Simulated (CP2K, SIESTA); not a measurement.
A SIESTA input for a self-consistent single point of AuAl₂ (P1, 3 atoms in the cell) (DFT, GGA PBE, numerical atomic orbitals DZP, PseudoDojo PBE standard norm-conserving potentials (rewritten from UPF to PSML)):

```
# files in the folder: Al.psml Au.psml (PseudoDojo PBE standard)
SystemName  AuAl2
SystemLabel aual2

NumberOfAtoms                3
NumberOfSpecies              2
%block ChemicalSpeciesLabel
  1 13 Al
  2 79 Au
%endblock ChemicalSpeciesLabel
LatticeConstant              4.242641 Ang
%block LatticeVectors
     0.000000000    0.707106729    0.707106729
     0.707106729    0.000000000    0.707106729
     0.707106729    0.707106729    0.000000000
%endblock LatticeVectors
AtomicCoordinatesFormat      Bohr
%block AtomicCoordinatesAndAtomicSpecies
     2.772823489    2.835864752    2.851029804  1
     8.489452885    8.525797988    8.487876854  1
     0.076080374   -0.023305992   -0.000549910  2
%endblock AtomicCoordinatesAndAtomicSpecies

XC.functional                GGA
XC.authors                   PBE
PAO.BasisSize                DZP
PAO.EnergyShift              0.005 Ry
MeshCutoff                   400 Ry
%block kgrid.MonkhorstPack
    8   0   0  0.0
    0   8   0  0.0
    0   0   8  0.0
%endblock kgrid.MonkhorstPack
OccupationFunction           MP
OccupationMPOrder            0
ElectronicTemperature        100.0 meV

MaxSCFIterations             150
SCF.Mixer.Method             Broyden
SCF.Mixer.Weight             0.25
SCF.Mixer.History            8
SCF.DM.Tolerance             1.0E-05
Diag.ParallelOverK           true
WriteForces                  true
```

Problem. Translate this input to CP2K.

Solution. One input that does it (others would too):

```
&GLOBAL
  PROJECT calc
  RUN_TYPE ENERGY_FORCE
  PRINT_LEVEL LOW
&END GLOBAL
&FORCE_EVAL
  METHOD Quickstep
  STRESS_TENSOR ANALYTICAL
  &DFT
    BASIS_SET_FILE_NAME BASIS_MOLOPT
    POTENTIAL_FILE_NAME GTH_POTENTIALS
    &QS
      METHOD GPW
      EPS_DEFAULT 1E-10
    &END QS
    &MGRID
      CUTOFF 500
      REL_CUTOFF 40
      NGRIDS 5
    &END MGRID
    &SCF
      SCF_GUESS ATOMIC
      EPS_SCF 1E-6
      MAX_SCF 100
      ADDED_MOS 4
      &DIAGONALIZATION
        ALGORITHM STANDARD
      &END DIAGONALIZATION
      &MIXING
        METHOD BROYDEN_MIXING
        ALPHA 0.3
        NBUFFER 8
      &END MIXING
      &SMEAR ON
        METHOD GAUSSIAN
        SIGMA [eV] 0.1
      &END SMEAR
    &END SCF
    &KPOINTS
      SCHEME MONKHORST-PACK 8 8 8
      GAMMA_CENTERED T
    &END KPOINTS
    &XC
      &XC_FUNCTIONAL PBE
      &END XC_FUNCTIONAL
    &END XC
    &PRINT
      &MO
        EIGENVALUES T
        OCCUPATION_NUMBERS T
        NDIGITS 8
        FILENAME mo
        &EACH
          QS_SCF 0
        &END EACH
        ADD_LAST NUMERIC
      &END MO
      &MULLIKEN OFF
      &END MULLIKEN
    &END PRINT
  &END DFT
  &SUBSYS
    &CELL
      A 4.24264100 0.00000000 0.00000000
      B 2.12132000 3.67423500 0.00000000
      C 2.12132000 1.22474500 3.46410200
      PERIODIC XYZ
    &END CELL
    &COORD
      SCALED
      Al       0.25701000     0.24589000     0.24321500
      Al       0.75180400     0.74539300     0.75208200
      Au      -0.00881400     0.00871700     0.00470300
    &END COORD
    &KIND Al
      BASIS_SET DZVP-MOLOPT-SR-GTH
      POTENTIAL GTH-PBE-q3
    &END KIND
    &KIND Au
      BASIS_SET DZVP-MOLOPT-SR-GTH
      POTENTIAL GTH-PBE-q11
    &END KIND
  &END SUBSYS
  &PRINT
    &FORCES ON
    &END FORCES
    &STRESS_TENSOR ON
    &END STRESS_TENSOR
  &END PRINT
&END FORCE_EVAL
```

Basis settings and potentials, where a program has them, do not carry over. This input uses DFT PBE, GPW, DZVP-MOLOPT-SR-GTH basis, GTH-PBE potentials (GTH_POTENTIALS).

The starting cell has typed, rounded lattice constants, without a prior relaxation at this level. Its atoms were displaced at random from the sites of space group no. 225.
